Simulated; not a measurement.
A computed series for Fe2Si: pressure series

Start from Fe$_{2}$Si (space group P-3m1, No. 164; ferromagnetic; a cell from a computed database, its experimental status unchecked).

```cif
data_Fe4Si2
_chemical_formula_sum 'Fe4 Si2'
_space_group_name_H-M_alt 'P 1'
_space_group_IT_number 1
_cell_length_a 3.92622
_cell_length_b 3.92622
_cell_length_c 4.83409
_cell_angle_alpha 90.000
_cell_angle_beta 90.000
_cell_angle_gamma 120.000
loop_
_space_group_symop_operation_xyz
  'x, y, z'
loop_
_atom_site_label
_atom_site_type_symbol
_atom_site_fract_x
_atom_site_fract_y
_atom_site_fract_z
_atom_site_occupancy
Fe1 Fe 0.33333 0.66667 0.67843 1
Fe2 Fe 0.66667 0.33333 0.32157 1
Fe3 Fe 0.00000 0.00000 0.50000 1
Fe4 Fe 0.00000 0.00000 0.00000 1
Si1 Si 0.66667 0.33333 0.81951 1
Si2 Si 0.33333 0.66667 0.18049 1
```

Cell and atoms are relaxed at each pressure.

Level of theory: PBE, without spin-orbit coupling, earlier PAW set.

```json
[
 {"P (GPa)": "-2.00", "V (Å³/atom)": "10.850"},
 {"P (GPa)": "-1.00", "V (Å³/atom)": "10.802"},
 {"P (GPa)": "0.91", "V (Å³/atom)": "10.715"},
 {"P (GPa)": "2.11", "V (Å³/atom)": "10.662"},
 {"P (GPa)": "4.52", "V (Å³/atom)": "10.560"},
 {"P (GPa)": "9.00", "V (Å³/atom)": "10.383"},
 {"P (GPa)": "15.00", "V (Å³/atom)": "10.170"},
 {"P (GPa)": "22.50", "V (Å³/atom)": "9.932"},
 {"P (GPa)": "30.02", "V (Å³/atom)": "9.720"}
]
```

**Question.** Fit a third-order Birch–Murnaghan equation of state.

**Answer.** Least squares on P(V) = (3B₀/2)[(V₀/V)^(7/3) − (V₀/V)^(5/3)]·[1 + (3/4)(B₀′ − 4)((V₀/V)^(2/3) − 1)] gives V₀ = 10.76 Å³/atom, B₀ = 236 GPa and B₀′ = 4.5.

Other magnetic orders, which the real material may have, were not ruled out. Load acts through the strain it causes; cell and atoms are relaxed under it. No phonon test of stability was made. Competing high-pressure phases were not computed.
